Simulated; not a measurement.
Model: alpha-Al2O3(0001), fully hydroxylated, (sqrt3 x sqrt3)R30 cell, 3 oxygen layers, lowest OH layer fixed; cell 8.3 x 8.3 Å at 120°; about 4 Å between the outer oxygen layers, 18 atoms held. Method: PBE-D3(BJ) (plane waves to 420 eV, PAW). k mesh 1 x 1 x 1. The slab states were run without spin polarisation. Results hold for this slab, coverage and mesh. Energies are static: no zero-point or thermal part. Each state was relaxed from one prepared geometry.

One H2O a cell is brought to the surface left by an earlier step (SiHCl3 exchanges a ligand with a surface O-H group and HCl forms), after HCl has left. Relaxed result near the molecule:

| atom | x (Å) | y (Å) | z (Å) |
|---|---|---|---|
| O(0) | 0.742 | 1.314 | 6.136 |
| O(1) | -1.713 | 2.829 | 6.212 |
| O(3) | -3.917 | 4.262 | 6.395 |
| O(5) | -1.569 | 0.050 | 6.166 |
| O(6) | -1.611 | 5.439 | 6.109 |
| O(7) | -4.033 | 1.284 | 6.153 |
| Al(9) | -2.434 | 1.390 | 5.293 |
| H(48) | -6.415 | 5.255 | 7.085 |
| H(49) | -0.730 | 2.837 | 6.179 |
| H(53) | -1.414 | 0.302 | 7.103 |
| H(54) | -1.599 | 5.144 | 7.032 |
| H(55) | -4.581 | 2.087 | 6.109 |
| H(56) | -6.823 | 2.931 | 7.085 |
| Si(a0) | -3.863 | 3.914 | 7.964 |
| Cl(a2) | -5.607 | 4.440 | 8.970 |
| Cl(a3) | -2.381 | 4.919 | 9.046 |
| H(a4) | -3.675 | 2.488 | 8.277 |
| O(b0) | -1.281 | 1.364 | 8.602 |
| H(b1) | -1.557 | 2.090 | 7.997 |
| H(b2) | -2.034 | 1.244 | 9.201 |

What is the adsorption energy against the free H2O and the slab before, and how much of it is dispersion?

-0.53 eV (negative: bound); the D3 term gives -0.21 eV of it. Its closest contacts to the rest of the cell: O(b0)...H(53) 1.84 Å, H(b1)...O(1) 1.94 Å, H(b1)...H(53) 2.00 Å.
